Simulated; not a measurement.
**MoP, response to strain**

Base system: MoP (space group P-6m2, No. 187; a = 3.242 Å, c = 3.194 Å). Axes: x lies along a and z along c of the hexagonal cell.

Strains are applied to the cell and any free atomic positions relax; under biaxial strain the out-of-plane vector relaxes too; under stress the whole cell relaxes.

Method: PBE, PAW, 420 eV (no SOC).

Notes on the quantities. energy relative to the base: free energy F.

| variant | volume per atom | energy relative to the base | space group |
|---|---|---|---|
| base | 14.53 Å³ | 0 meV/atom | P-6m2 (No. 187) |
| biaxial strain −1.57 %, plane normal [001], relaxed out of plane | 14.23 Å³ | – | P-6m2 (No. 187) |
| biaxial strain +3.51 %, plane normal [001], relaxed out of plane | 15.25 Å³ | – | P-6m2 (No. 187) |
| isotropic strain −3.00 % | 13.26 Å³ | +91 meV/atom | P-6m2 (No. 187) |
| isotropic strain −2.17 % | 13.61 Å³ | +46 meV/atom | P-6m2 (No. 187) |
| isotropic strain +1.62 % | 15.25 Å³ | +23 meV/atom | P-6m2 (No. 187) |
| uniaxial stress, 0.5 GPa compression along x | 14.52 Å³ | 0.0 meV/atom | Amm2 (No. 38) |
| uniaxial stress, 2 GPa compression along x | 14.48 Å³ | +0.6 meV/atom | Amm2 (No. 38) |
| uniaxial stress, 8 GPa compression along z | 14.44 Å³ | +7.3 meV/atom | P-6m2 (No. 187) |
| uniaxial stress, 8 GPa tension along x | 14.77 Å³ | +12 meV/atom | Amm2 (No. 38) |

Without a gap, meshes like the base's 16×16×15 leave anisotropic stresses uncertain by several tenths of a GPa, and small strain energies with them. Beyond what the load breaks, stability against distortions was not tested. The final runs are not spin-polarised. An odd electron count without spin: MoP.
